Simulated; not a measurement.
InAs in the zinc blende type, held in plane at the (001) lattices named and relaxed along the normal. Left out are strains over 5 % and unequal in-plane strains.

Methods: PBE (plane waves to 420 eV, PAW); r2SCAN (plane waves to 500 eV, PAW); PBE with spin-orbit coupling (plane waves to 420 eV, PAW); HSE06 (plane waves to 420 eV, PAW); HSE06 with spin-orbit coupling (plane waves to 420 eV, PAW). Geometries and values that name no level are of the first. Values not marked SOC have no spin–orbit coupling. HSE06 ran on meshes of its own (5×5×3, 4×4×3); its edges and gaps are taken over the mesh and over extra points off it, mostly where PBE has its edges.

```
in-plane lattice of  in-plane strain (%)  strain along the normal (%)
-------------------  -------------------  ---------------------------
AlAs +3 %                         -4.620                         4.73
GaAs +3 %                         -4.320                         4.42
InP                               -3.660                         3.74
InAs -3 %                         -2.940                         3.00
InP +1 %                          -2.700                         2.75
GaSb -3 %                         -2.450                         2.50
InAs -2 %                         -1.940                         1.98
GaSb -2 %                         -1.450                         1.47
InAs -1 %                        -0.9400                         0.94
InP +3 %                         -0.7700                         0.77
GaSb                              0.5700                        -0.71
AlSb                              0.6600                        -0.79
InAs +1 %                          1.070                        -1.23
AlSb +1 %                          1.660                        -1.86
InAs +2 %                          2.070                        -2.30
GaSb +2 %                          2.580                     withheld
AlSb +2 %                          2.670                        -2.95
InAs +3 %                          3.070                        -3.39
```

Task: Fit y = a + b x to the rows shown by least squares, with x the second column and y the third, and predict the withheld row.

Result: The fit gives a = -0.102 and b = -1.06, with a root-mean-square miss of 0.033 on the rows shown. At x = 2.580 it predicts -2.84; the run gives -2.85, a miss of +0.01. Unstrained InAs has no strain along the normal by definition, so the intercept is no physical strain: it comes from small numerical offsets between the strained cells and the reference lattice, and from fitting a line to a slightly curved relation.
